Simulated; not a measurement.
Consider SnSe in the GeS type structure (space group Pnma, No. 62; layered, stacked along the Cartesian x axis).

```
SnSe
1.0
   11.53579     0.00000     0.00000
    0.00000     4.12093     0.00000
    0.00000     0.00000     4.57816
Sn Se
4 4
Cartesian
  1.36114   1.03023   0.53329
  4.40676   3.09070   2.82237
 10.17466   3.09070   4.04487
  7.12903   1.03023   1.75579
  9.84608   1.03023   2.22191
  7.45761   3.09070   4.51099
  1.68971   3.09070   2.35625
  4.07818   1.03023   0.06717
```

Cartesian axes are those of the cell as printed.

Calculations: r2SCAN+rVV10/PAW, no SOC.

Before the change:

| Property | Result |
|---|---|
| Smallest direct gap | 1.18 eV |
| Pressure | 0.00 GPa |
| Band gap | 0.89 eV |

Modification: strain tensor (xx, yy, zz, yz, xz, xy) = (+2.96, +1.38, −1.66, −1.01, +0.49, −0.24) %, atoms relaxed at fixed cell.

**Question.** Predict the new smallest direct gap.

**Answer.** The smallest direct gap rises by 0.02 eV, from 1.18 eV to 1.20 eV.

**Question.** What does the calculation give for the pressure after the change?

**Answer.** The pressure (mean of the normal stresses, compression positive) goes from zero to -0.71 GPa.

**Question.** Predict the new largest internal atomic displacement.

**Answer.** The largest internal atomic displacement comes out as 0.075 Å.

**Question.** Estimate the effect on the band gap.

**Answer.** The band gap is still 0.89 eV.

Whether these cells are dynamically stable was not tested.
